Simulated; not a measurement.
**HgTe, response to strain**

Consider HgTe in the zinc blende structure (space group F-43m, No. 216).

```
HgTe
1.0
    0.00000     3.28639     3.28639
    3.28639     0.00000     3.28639
    3.28639     3.28639     0.00000
Hg Te
1 1
Direct
  0.00000   0.00000   0.00000
  0.25000   0.25000   0.25000
```

Cartesian axes are those of the cell as printed.

Strains are applied to the cell and any free atomic positions relax.

Computed with Kohn–Sham DFT with the r2SCAN functional, run with PAW and 500 eV plane waves, no spin-orbit coupling.

Candidates:
(a) uniaxial strain ε_zz = +0.50 %
(b) uniaxial strain ε_zz = +2.00 %
(c) uniaxial strain ε_zz = +2.50 %

Notes on the quantities. energy relative to the base: free energy F.

Order them by energy relative to the base, lowest first.

(a) uniaxial strain ε_zz = +0.50 % (+0.1 meV/atom), (b) uniaxial strain ε_zz = +2.00 % (+2.2 meV/atom), (c) uniaxial strain ε_zz = +2.50 % (+3.4 meV/atom)

Stability against distortions was not tested. The final runs are not spin-polarised.
